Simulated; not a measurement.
Base system: PbTiO3 (space group P4mm, No. 99; a = 3.8604 Å, c = 4.2601 Å).

Now apply this change: hydrostatic tension (pressure −1 GPa).

Levels (PAW): PBEsol (420 eV, no SOC); r2SCAN (500 eV, without spin-orbit coupling); HSE06 (420 eV, scalar-relativistic without spin-orbit coupling).

At the geometry relaxed with PBEsol, these levels gave the following band gaps, in shuffled order: (a) 3.04 eV, (b) 1.77 eV, (c) 2.13 eV.

**Question.** Match each gap to its level.

**Answer.** (a) HSE06; (b) PBEsol; (c) r2SCAN.

Single points use the geometry relaxed with PBEsol. HSE06 gaps are upper bounds (no full band path). Spin-orbit coupling, missing from the scalar runs, can matter with Pb. Load acts through the strain it causes; cell and atoms are relaxed under it. Whether these cells are dynamically stable was not tested. All final runs are without spin polarisation.
